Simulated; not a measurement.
A structure of (Ru,Ir) alloy cell Ir7Ru (hexagonal close-packed start) off equilibrium:

```
CELL_PARAMETERS angstrom
      0.00044    -4.77848    -4.38966
     -0.00044     4.77848    -4.38966
      5.51765    -0.00051     4.38966
ATOMIC_POSITIONS crystal
  Ir 0.58548 0.41851 0.25147
  Ir 0.20613 0.53912 0.99848
  Ir 0.70936 0.04235 0.99848
  Ir 0.33137 0.16472 0.74989
  Ir 0.45831 0.79201 0.50024
  Ir 0.95823 0.29193 0.50024
  Ir 0.08296 0.91599 0.25147
  Ir 0.83517 0.66852 0.74989
  Ir 0.54228 0.20912 0.50141
  Ir 0.16641 0.33318 0.24959
  Ir 0.66582 0.83347 0.24929
  Ir 0.29245 0.95895 0.00139
  Ir 0.41628 0.58350 0.74978
  Ru 0.91662 0.08192 0.74854
  Ru 0.04187 0.70838 0.50025
  Ir 0.79126 0.45833 0.99958
```

The numbers are results of r2SCAN (plane waves to 500 eV, PAW), not measurements. No spin–orbit coupling; the runs are not spin-polarised. Its k-point mesh 6×6×6, Fermi–Dirac width 0.05 eV.

What forces act on the atoms (eV/Å, in the order given), and what is the pressure?


```csv
atom,Fx,Fy,Fz
Ir1,-0.050,-0.022,-0.042
Ir2,0.051,-0.031,0.008
Ir3,0.051,-0.031,-0.008
Ir4,0.013,0.015,0.138
Ir5,-0.021,-0.003,-0.016
Ir6,-0.021,-0.003,0.016
Ir7,-0.050,-0.022,0.042
Ir8,0.013,0.015,-0.138
Ir9,-0.017,-0.124,0.000
Ir10,-0.135,0.108,0.000
Ir11,0.307,-0.129,0.000
Ir12,-0.367,0.136,0.000
Ir13,-0.068,0.077,0.000
Ru14,-0.003,0.009,0.000
Ru15,0.082,0.103,0.000
Ir16,0.214,-0.099,0.000
```

Pressure: -7.37 GPa.
